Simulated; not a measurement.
Base system: ZnAu in the CsCl type structure (space group Pm-3m, No. 221; relaxed with 0.1 eV smearing).

```
CELL_PARAMETERS angstrom
      3.18677     0.00000     0.00000
      0.00000     3.18677     0.00000
      0.00000     0.00000     3.18677
ATOMIC_POSITIONS crystal
  Zn 0.50000 0.50000 0.50000
  Au 0.00000 0.00000 0.00000
```

Cartesian axes are those of the cell as printed.

Computed with DFT with PBE, PAW potentials and a 420 eV plane-wave cutoff, without spin-orbit coupling.

Strains are applied to the cell and any free atomic positions relax.

One change was made to it. Results:

The energy rises by 3.7 meV/atom; the shortest interatomic distance shrinks by 0.037 Å (2.760 Å → 2.723 Å).

**Question.** Which change produced these results?
A) tensor shear ε_xy = +2.00 %
B) tensor shear ε_xy = +0.29 %
C) tensor shear ε_xy = +0.57 %
D) tensor shear ε_xy = +0.86 %
E) tensor shear ε_xy = +1.14 %

**Answer.** A, tensor shear ε_xy = +2.00 %. For comparison, the energy relative to the base in the other runs: tensor shear ε_xy = +0.57 % gives +0.3 meV/atom; tensor shear ε_xy = +0.86 % gives +0.7 meV/atom; tensor shear ε_xy = +0.29 % gives +0.1 meV/atom; tensor shear ε_xy = +1.14 % gives +1.2 meV/atom.

No phonon test of stability was made.
